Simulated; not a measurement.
A structure of SnSe2 on SnSe2 (SnSe2 octahedral (1T); facing atoms over hollows or bridges) off equilibrium:

```
CELL_PARAMETERS angstrom
      3.82388     0.00000     0.00000
     -1.91194     3.31158     0.00000
      0.00000     0.00000    27.66000
ATOMIC_POSITIONS crystal
  Se 0.66667 0.33333 0.32538
  Sn 0.00000 0.00000 0.38286
  Se 0.33333 0.66667 0.44035
  Se 0.00000 0.50000 0.55965
  Sn 0.33333 0.16667 0.61714
  Se 0.66667 0.83333 0.67462
```

Calculation: PBE+D3(BJ) (plane waves to 420 eV, PAW). Spin–orbit coupling is left out. Its k-point mesh 9×9×1, Fermi–Dirac width 0.01 eV. A dipole correction is on.

Question: What forces act on the atoms (eV/Å, in the order given)?

Answer: 
| atom | Fx | Fy | Fz |
|---|---|---|---|
| Se1 | 0.000 | 0.000 | -0.108 |
| Sn2 | -0.025 | -0.015 | -0.012 |
| Se3 | 0.102 | 0.059 | 0.086 |
| Se4 | -0.103 | -0.059 | -0.086 |
| Sn5 | 0.025 | 0.015 | 0.010 |
| Se6 | 0.000 | 0.000 | 0.109 |
